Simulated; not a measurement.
The reference is Mg2Ge in the anti-fluorite structure (space group Fm-3m, No. 225; a = 6.3644 Å). Axes: x, y, z lie along the cube axes.

Structures relaxed with DFT with PBEsol, PAW potentials and a 420 eV plane-wave cutoff, without spin-orbit coupling.

Base:

Simulated powder pattern, Cu Kα1, λ = 1.54056 Å (kinematic, ideal powder, no thermal factors, no anomalous dispersion; the 10 strongest lines at most, above 2 %, up to 2θ = 90°):

| 2θ (°) | I/Imax (%) | hkl |
|---|---|---|
| 24.20 | 90 | (111) |
| 28.02 | 4.5 | (200) |
| 40.04 | 100 | (220) |
| 47.33 | 44 | (311) |
| 57.91 | 16 | (400) |
| 63.68 | 18 | (331) |
| 72.73 | 32 | (422) |
| 77.94 | 13 | (511) |
| 86.42 | 9.9 | (440) |

It is then changed as follows: compressive biaxial strain of 2.50 % in the plane normal to [111], as in epitaxy on a mismatched substrate; the out-of-plane cell vector and the atoms relax.

After the change:

Simulated powder pattern, Cu Kα1, λ = 1.54056 Å (kinematic, ideal powder, no thermal factors, no anomalous dispersion; the 10 strongest lines at most, above 2 %, up to 2θ = 90°):

```csv
2θ (°),I/Imax (%),hkl
23.92,35,(111)
24.73,100,(1 1 -1)
40.08,77,(220)
41.11,72,(2 0 -2)
47.22,18,(311)
48.12,31,(3 1 -1)
48.57,16,(1 1 -3)
58.76,24,(400)
72.13,13,(422)
74.22,23,(4 2 -2)
```

The indices refer to the base's conventional cell; one index is shown for lines that coincide. The space group is now R-3m (No. 166).

Stability against distortions was not tested. All final runs are without spin polarisation.
